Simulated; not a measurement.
A computed series for CsPbCl3: response to strain

Take CsPbCl3 in the cubic perovskite structure (space group Pm-3m, No. 221) as the base.

```cif
data_Cl3CsPb
_chemical_formula_sum 'Cs1 Pb1 Cl3'
_space_group_name_H-M_alt 'P 1'
_space_group_IT_number 1
_cell_length_a 5.52086
_cell_length_b 5.52086
_cell_length_c 5.52086
_cell_angle_alpha 90.000
_cell_angle_beta 90.000
_cell_angle_gamma 90.000
loop_
_space_group_symop_operation_xyz
  'x, y, z'
loop_
_atom_site_label
_atom_site_type_symbol
_atom_site_fract_x
_atom_site_fract_y
_atom_site_fract_z
_atom_site_occupancy
Cs1 Cs 0.00000 0.00000 0.00000 1
Pb1 Pb 0.50000 0.50000 0.50000 1
Cl1 Cl 0.50000 0.00000 0.50000 1
Cl2 Cl 0.00000 0.50000 0.50000 1
Cl3 Cl 0.50000 0.50000 0.00000 1
```

Strains are applied to the cell and any free atomic positions relax.

The values are results of LDA (PAW; 420 eV plane waves; no SOC), not measurements.

| isotropic strain (%) | pressure (GPa) |
|---|---|
| -3 | 3.3 |
| -2.4 | 2.6 |
| -1.8 | 1.8 |
| -1.2 | 1.2 |
| -0.6 | ? |
| 0 | 0.0 |

Q: Fit P = P₀ − Bδ + Cδ² with δ = (1 + ε)³ − 1 to the rows shown and predict the withheld row.

A: Least squares on the printed values gives P₀ = 0.0 GPa, B = 30.0 GPa, C = 91.4 GPa (largest residual 0.0 GPa); this predicts 0.6 GPa, and the run gives 0.6 GPa, in agreement.

Whether these cells are dynamically stable was not tested. Many cubic perovskites are stable only at high temperature; tilts and polar distortions were not tested. This is not the structure that CsPbCl3 has at room temperature and ambient pressure.
